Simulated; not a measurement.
Base system: LiCl in the rock salt structure (space group Fm-3m, No. 225; a = 5.0642 Å). Axes: x, y, z lie along the cube axes.

Computed with PBEsol/PAW, spin-orbit coupling left out.

For the base:

The valley order comes out as Γ 6.35 eV; L along ⟨111⟩ 6.58 eV; X along ⟨100⟩ 7.78 eV.

One thing is altered: uniaxial strain ε_zz = +3.00 %, all other strain components held at zero, atoms relaxed at fixed cell.

Problem. How does this affect the stress and valley order?

Solution. The stress (xx, yy, zz, yz, xz, xy; compression positive) comes out as (-0.58, -0.58, -1.57, 0.00, 0.00, 0.00) GPa; the valley order (the lowest conduction-band minima on the path, energy above the VBM, named in the base's zone) becomes Γ 6.13 eV; L along [1-11] 6.50 eV (base: Γ 6.35 eV; L along ⟨111⟩ 6.58 eV; X along ⟨100⟩ 7.78 eV).

The levels and masses belong to the bands next to the band gap. No phonon test of stability was made.
